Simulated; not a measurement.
A geometry from early in the relaxation of a constructed model of the (111) surface of fcc Al, a pseudomorphic layer of Ti in the other hollow (bottom of the slab: a bare face, its two planes held).

```yaml
crystal:
  lattice:
    - [2.85810, 0.00000, 0.00000]
    - [-1.42905, 2.47518, 0.00000]
    - [0.00000, 0.00000, 30.50000]
  atoms:
    - { symbol: Al, position: [0.33333, 0.66667, 0.26903] }
    - { symbol: Al, position: [0.66667, 0.33333, 0.34554] }
    - { symbol: Al, position: [0.00000, 0.00000, 0.42194] }
    - { symbol: Al, position: [0.33333, 0.66667, 0.49941] }
    - { symbol: Al, position: [0.66667, 0.33333, 0.57732] }
    - { symbol: Al, position: [0.00000, 0.00000, 0.65448] }
    - { symbol: Ti, position: [0.66667, 0.33333, 0.72459] }
```

Model: 7-atom slab, 14.1 Å thick at the start with caps and adatoms, 15x15x1 mesh, Fermi-Dirac 0.1 eV, dipole correction, one frame; held to the start's symmetry, so lower structures may exist; no spin, no spin-orbit, no U.

### Question
Which of the free atoms feel forces over three tenths of the largest with PBE, and what are they? Held atoms (counted from 1): 1, 2.

### Answer


```
atom  Fx (eV/Å)    Fy     Fz
----  ---------  ----  -----
Al6        0.00  0.00  -0.56
Ti7        0.00  0.00   0.46
```
